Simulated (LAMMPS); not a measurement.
System: MoS2 (2H), 672 atoms, at 1200 K and 2 GPa, heated as the crystal.

Method: classical MD, pair style rebomos, file MoS.rebomos (LAMMPS).

| angle (°) | probability per degree, S-Mo-S | probability per degree, Mo-S-Mo |
|---|---|---|
| 64.50 | 0.0000 | 0.0000 |
| 67.50 | 0.0000 | 0.0001 |
| 70.50 | 0.0006 | 0.0027 |
| 73.50 | 0.0067 | 0.0173 |
| 76.50 | 0.0285 | 0.0588 |
| 79.50 | 0.0564 | 0.1058 |
| 82.50 | 0.0580 | 0.0947 |
| 85.50 | 0.0343 | 0.0443 |
| 88.50 | 0.0123 | 0.0089 |
| 91.50 | 0.0027 | 0.0008 |
| 94.50 | 0.0004 | 0.0001 |
| 97.50 | 0.0000 | 0.0000 |
| 100.5 | 0.0000 | 0.0000 |
| 103.5 | 0.0000 | 0.0000 |
| 106.5 | 0.0000 | 0.0000 |
| 109.5 | 0.0000 | 0.0000 |
| 112.5 | 0.0000 | 0.0000 |
| 115.5 | 0.0000 | 0.0000 |
| 118.5 | 0.0000 | 0.0000 |
| 121.5 | 0.0001 | 0.0000 |
| 124.5 | 0.0008 | 0.0000 |
| 127.5 | 0.0050 | 0.0000 |
| 130.5 | 0.0168 | 0.0000 |
| 133.5 | 0.0319 | 0.0000 |
| 136.5 | 0.0370 | 0.0000 |
| 139.5 | 0.0259 | 0.0000 |
| 142.5 | 0.0116 | 0.0000 |
| 145.5 | 0.0034 | 0.0000 |
| 148.5 | 0.0007 | 0.0000 |
| 151.5 | 0.0001 | 0.0000 |
| 154.5 | 0.0000 | 0.0000 |

Read from the full data:
- state found: crystal; no diffusion seen in 21 ps
- most common S-Mo-S angle: at the 3° bin centred on 82.5°, after smoothing over three bins (mean of all 103°)
- most common Mo-S-Mo angle: at the 3° bin centred on 79.5°, after smoothing over three bins (mean of all 81°)

Caution: a run this short can hold a crystal over, or a liquid under, the potential's own melting point, which these runs don't give.
